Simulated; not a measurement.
The starting structures come from a database of crystals and need not be the phases stable at ambient conditions.

 Where the default PAW files enter, the runs use the earlier of the program's two default sets.

# Evanescent states of Zr$_{3}$N$_{4}$ (I-43d, not sure to be the ambient phase, 14 atoms a cell, 11.1 Å³ an atom, -6 GPa at this level) along the normal of (001)

Level of theory: PBEsol (plane waves, PAW).

The gap is the functional's own, uncorrected, and κ follows it; spin-orbit coupling is left out. Mid-gap values are interpolated between the computed energies.

Energies count from the valence-band top; κ is the least over a 6×6 mesh across the current.

```csv
E (eV),κ (1/Å),where
0.03,0.040,Γ
0.07,0.069,Γ
0.12,0.088,Γ
0.17,[?],Γ
0.23,[?],Γ
0.28,[?],Γ
0.33,[?],Γ
0.38,[?],Γ
0.42,[?],Γ
0.47,0.109,Γ
0.53,0.089,Γ
0.57,0.060,Γ
```

Question: Complete the blanks.

Answer: 
- 0.17, κ (1/Å): 0.104
- 0.23, κ (1/Å): 0.118
- 0.28, κ (1/Å): 0.130
- 0.33, κ (1/Å): 0.140
- 0.38, κ (1/Å): 0.139
- 0.42, κ (1/Å): 0.126
